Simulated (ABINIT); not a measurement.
**Worked example: self-consistent single point of black phosphorus (P, 4 atoms in the cell; Cm with one atom displaced) in ABINIT**

Method: PBE, norm-conserving pseudopotentials (PseudoDojo nc-sr-05 PBE standard) (plane waves; ABINIT 10.0.3).

Input:

```
# P, PseudoDojo nc-sr-05 PBE standard
pp_dirpath "./"
pseudos "P.upf"
acell 10.3323985697 10.3323985697 8.2356154237
rprim
         0.3011749142   -0.9535689126    0.0000000000
         0.3011749142    0.9535689126    0.0000000000
         0.0000000000    0.0000000000    1.0000000000
natom 4
ntypat 1
znucl 15
typat 1 1 1 1
xcart
         1.6467250000    4.1533130800    4.0568376213
         1.6467250000    1.0604869200    1.8277871400
         1.6467250000   -1.0604869200    2.5303128600
         1.6467250000   -4.1533130800    0.3512628600
      Angstrom
ecut 22 Ha
ixc 11
occopt 3
tsmear 0.00183747
nband 15
kptopt 1
ngkpt 4 4 3
nshiftk 1
shiftk 0 0 0
nstep 50
tolvrs 1.0e-10
prtwf 0
prtden 0
prtvol 1
enunit 1
```

Log, with long lists cut:

```
 Symmetries : space group Cm (#  8); Bravais mC (1-face-center monocl.)

 -outvars: echo values of preprocessed input variables --------
            acell      1.0332398570E+01  1.0332398570E+01  8.2356154237E+00 Bohr
             ecut      2.20000000E+01 Hartree
           enunit           1
              ixc          11
         kptrlatt        4    0    0      0    4    0      0    0    3
          kptrlen      2.47068463E+01
            natom           4
            nband          15
            ngfft          45      45      36
             nkpt          17
            nstep          50
             nsym           2
           ntypat           1
           occopt           3
            rprim      3.0117491420E-01 -9.5356891260E-01  0.0000000000E+00
                       3.0117491420E-01  9.5356891260E-01  0.0000000000E+00
                       0.0000000000E+00  0.0000000000E+00  1.0000000000E+00
          spgroup           8
           tolvrs      1.00000000E-10
           tsmear      1.83747000E-03 Hartree
            typat      1  1  1  1
             xred      1.0170000043E-01  8.9830000390E-01  9.3087300407E-01
                       3.9830000172E-01  6.0170000261E-01  4.1940000183E-01
                       6.0170000261E-01  3.9830000172E-01  5.8060000254E-01
                       8.9830000390E-01  1.0170000043E-01  8.0600000353E-02
            znucl       15.00000

== DATASET  1 ==================================================================

 Exchange-correlation functional for the present dataset will be:
  GGA: Perdew-Burke-Ernzerhof functional - ixc=11
 Citation for XC functional:
  J.P.Perdew, K.Burke, M.Ernzerhof, PRL 77, 3865 (1996)

 Real(R)+Recip(G) space primitive vectors, cartesian coordinates (Bohr,Bohr^-1):
 R(1)=  3.1118593 -9.8526541  0.0000000  G(1)=  0.1606756 -0.0507477  0.0000000
 R(2)=  3.1118593  9.8526541  0.0000000  G(2)=  0.1606756  0.0507477  0.0000000
 R(3)=  0.0000000  0.0000000  8.2356154  G(3)=  0.0000000  0.0000000  0.1214238
 Unit cell volume ucvol=  5.0500914E+02 bohr^3
 Angles (23,13,12)=  9.00000000E+01  9.00000000E+01  1.44943630E+02 degrees

 getcut: wavevector=  0.0000  0.0000  0.0000  ngfft=  45  45  36
         ecut(hartree)=     22.000   => boxcut(ratio)=   2.01686

12 -101130 2 -1 1298                          pspcod,pspxc,lmax,lloc,mmax
     nproj     2     2     2

   6.44728390E+02                                ecore*ucvol(ha*bohr**3)

_setup2: Arith. and geom. avg. npw (full set) are    2487.104    2487.089

--- !BeginCycle
solver: {iscf: 7, nstep: 50, nline: 4, wfoptalg: 0, }
tolerances: {tolvrs: 1.00E-10, }
...

     iter   Etot(hartree)      deltaE(h)  residm     vres2
 ETOT  1  -27.678931298109    -2.768E+01 2.600E-02 9.194E+00
 ETOT  2  -27.691827054428    -1.290E-02 3.583E-03 1.658E-01
 ETOT  3  -27.691851461252    -2.441E-05 9.420E-04 1.283E-02
 ETOT  4  -27.691853009288    -1.548E-06 9.062E-04 6.732E-04
 ETOT  5  -27.691853073963    -6.467E-08 4.687E-04 7.709E-05
 ETOT  6  -27.691853082271    -8.307E-09 2.639E-04 5.239E-06
 ETOT  7  -27.691853082833    -5.620E-10 1.261E-04 1.786E-07
 ETOT  8  -27.691853082850    -1.750E-11 6.130E-05 1.471E-08
 ETOT  9  -27.691853082851    -1.375E-12 6.093E-05 1.061E-09
 ETOT 10  -27.691853082852    -3.801E-13 4.665E-05 4.314E-11

 At SCF step   10       vres2   =  4.31E-11 < tolvrs=  1.00E-10 =>converged.

 Cartesian components of stress tensor (hartree/bohr^3)
  sigma(1 1)= -1.38764891E-04  sigma(3 2)= -1.94520410E-05
  sigma(2 2)= -1.53101603E-04  sigma(3 1)=  0.00000000E+00
  sigma(3 3)= -2.63217241E-05  sigma(2 1)=  0.00000000E+00

 ----iterations are completed or convergence reached----

 reduced coordinates (array xred) for    4 atoms
       0.101700000426      0.898300003901      0.930873004072
       0.398300001720      0.601700002607      0.419400001835
       0.601700002607      0.398300001720      0.580600002540
       0.898300003901      0.101700000426      0.080600000353
 cartesian forces (eV/Angstrom) at end:
    1     -0.00000000000000    -0.29036227986835    -0.52743151634376
    2     -0.00000000000000     0.30365988463574     0.18969302628049
    3     -0.00000000000000    -0.30112512583552     0.39709739316250
    4     -0.00000000000000     0.28782752106812    -0.05935890309923
 frms,max,avg= 2.6226861E-01 5.2743152E-01   0.000E+00  3.454E-07 -1.283E-05 e/A
 length scales= 10.332398569700 10.332398569700  8.235615423700 bohr
              =  5.467669833153  5.467669833153  4.358099980934 angstroms
 Fermi (or HOMO) energy (eV) =   6.16996   Average Vxc (eV)=  -9.87089
 Eigenvalues (   eV  ) for nkpt=  17  k points:
 kpt#   1, nband= 15, wtk=  0.02083, kpt=  0.0000  0.0000  0.0000 (reduced coord)
  -9.84926   -6.67939   -3.54613   -0.95365    1.00040    1.48540    2.13199    3.19825
   3.70483    4.67376    6.93272    7.30977    8.13599    9.11896   11.46925
 prteigrs : prtvol=0 or 1, do not print more k-points.

--- !EnergyTerms
comment             : Components of total free energy in Hartree
kinetic             :  1.00992740384566E+01
hartree             :  2.69824257390623E+00
xc                  : -8.21360723353525E+00
Ewald energy        : -2.64705141762350E+01
psp_core            :  1.27666678611248E+00
local_psp           : -1.11490417770791E+01
non_local_psp       :  4.06717588486007E+00
internal            : -2.76918039035140E+01
'-kT*entropy'       : -4.91793378872767E-05
total_energy        : -2.76918530828518E+01
total_energy_eV     : -7.53533644032206E+02
band_energy         : -5.16181847386041E-01
...

-Cartesian components of stress tensor (GPa)         [Pressure=  3.1205E+00 GPa]
- sigma(1 1)= -4.08260336E+00  sigma(3 2)= -5.72298707E-01
- sigma(2 2)= -4.50440391E+00  sigma(3 1)=  0.00000000E+00
- sigma(3 3)= -7.74411730E-01  sigma(2 1)=  0.00000000E+00

 Calculation completed.
```

The run converged in 10 iterations.

The starting cell has typed, rounded lattice constants, without a prior relaxation at this level. Its lattice was rescaled by up to half a per cent. One atom was moved a little off its site on purpose. With a pressure of about 3 GPa the cell is away from its equilibrium volume at this level.
